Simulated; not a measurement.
Take Ta in the bcc (W type) structure (space group Im-3m, No. 229; a = 3.3205 Å; relaxed with 0.1 eV smearing) as the base. Axes: x, y, z lie along the cube axes.

Computed with plane-wave PAW DFT at the PBE level (unnamed code 420 eV), no spin-orbit coupling.

Before the change:

* **Volume per atom**: 18.30 Å³

Perturbation: biaxial strain +1.50 %, plane normal [001], relaxed out of plane (Cartesian); in-plane vectors clamped, the third vector and the atoms free.

**Question.** Predict the new in-plane stress.

**Answer.** The mean in-plane stress (compression positive) amounts to -3.2 GPa.

**Question.** Predict the new energy relative to the base.

**Answer.** The energy rises by 5.6 meV/atom.

**Question.** What happens to the volume per atom?

**Answer.** The volume per atom grows by 0.214 Å³ (18.30 Å³ → 18.52 Å³).

Whether these cells are dynamically stable was not tested. All final runs are without spin polarisation.
